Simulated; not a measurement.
The reference is PbTiO3 (space group P4mm, No. 99; a = 3.8604 Å, c = 4.2601 Å).

Method: PBEsol, PAW, 420 eV (no SOC).

Base values:

```
Item                          Result
-------------------  ---------------
Gap character        indirect, X → Z
Lattice parameter a          3.860 Å
Band gap                     1.70 eV
```

One thing is altered: a hydrostatic pressure of 1.8 GPa.

Problem. What happens to the gap character?

Solution. The gap character remains indirect, X → Z.

Problem. How does this affect the lattice parameter a?

Solution. The lattice parameter a increases by 0.0145 Å to 3.875 Å.

Problem. How does this affect the band gap?

Solution. The band gap shrinks by 0.062 eV, from 1.70 eV to 1.63 eV.

Spin-orbit coupling, missing from the scalar runs, can matter with Pb. Load acts through the strain it causes; cell and atoms are relaxed under it. Stability against distortions was not tested. All final runs are without spin polarisation.
